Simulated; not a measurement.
System: ZrAu2 (I4/mmm, No. 139; cell taken from a computed entry). Method: PBE (PAW).

Settings: plane-wave cutoff 520 eV, scalar-relativistic PAW data made under PBE.

Computed at the level's own relaxed cell.

Q: Estimate the lattice parameter a and c axis length that the calculation returns.

A: 
* **lattice parameter a**: 3.596 Å
* **c axis length**: 8.848 Å

Note: the relaxation could not lower the start's symmetry, so the cell can be a saddle point above a distorted one.

Spin–orbit coupling is not included; it can shift volumes and moduli of such heavy elements.

Static lattice: no zero-point or thermal effects.

Computing time: very roughly 12 core-minutes.
